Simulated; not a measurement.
Take WS₂ in the 2H-MoS2 type structure (space group P6_3/mmc, No. 194; a = 3.1149 Å, c = 11.7733 Å; layered, stacked along the Cartesian z axis) as the base. Axes: x lies along a and z along c of the hexagonal cell.

The values are results of DFT with PBEsol-D3(BJ), PAW potentials and a 420 eV plane-wave cutoff, no spin-orbit coupling, earlier PAW set, not measurements.

Before the change:

| Quantity | Value |
|---|---|
| Band gap | 0.66 eV |
| Shortest interatomic distance | 2.389 Å |
| Valence-band top at Γ | 0.00, -1.26, -1.60 eV |

The change: the cell is stretched by 1.05 % along x with no lateral relaxation, atoms relaxed at fixed cell.

Problem. Predict the new stress.

Solution. The stress (xx, yy, zz, yz, xz, xy; compression positive) comes out as (-2.79, -0.59, -0.17, 0.00, 0.00, 0.00) GPa.

Problem. What does the calculation give for the shortest interatomic distance after the change?

Solution. The shortest interatomic distance stays essentially unchanged (2.388 Å, against 2.389 Å before the change).

Problem. Predict the new valence-band top at Γ.

Solution. The valence-band top at Γ (three highest levels, from the VBM) becomes 0.00, -1.26, -1.54 eV (base: 0.00, -1.26, -1.60 eV).

With W present, leaving out spin-orbit coupling can change the band edges. The stretched cell carries an imposed strain; the base is relaxed. Whether these cells are dynamically stable was not tested.
